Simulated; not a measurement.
**H2S on the 1x1 (100) surface of beta Ga2O3 (cut with top plane Ga + 2 O), one in a 2x1 cell, started at the site 'hollow Ga over Ga at depth 9.3 Å'**

Host crystal: beta Ga2O3, with a band gap (PBE, scalar-relativistic without spin-orbit coupling).

Computed with PBE with D3(BJ) dispersion (plane waves to 420 eV, PAW).

Set-up: 43 atoms, 10.2 Å thick at the start under the adsorbate (thin: gaps and levels are the slab's own); mesh 3x4x1; 0.01 eV smearing; dipole correction on; 20 atoms held, the rest relaxed; no symmetry held; no spin, no spin-orbit, no U. At the end it is bonded to Ga. In D3-corrected PBE it is, or lies within 0.03 eV of, the lowest of the starts that converged.

```yaml
adsorption energy against H2S(g): -0.48 eV
change_of_the_step_from_the_bottom_to_the_top_vacuum_level_against_the_clean_slab: -0.98 eV
energy_released_by_relaxation: 0.79 eV
height of the binding atom over the mean of the host atoms within 0.3 Å of the top one: 2.570 Å
nearest_host_atoms_of_the_binding_atom: Ga at 2.72 Å, O at 3.21 Å, O at 3.24 Å
largest_move_of_a_host_atom: 0.09 Å
note: in the relaxation the adsorbate left its starting site by 1.2 Å
cost: around 28 core-minutes (rough)
```

A negative adsorption energy means that the adsorbate is more stable on the surface than in its reference.
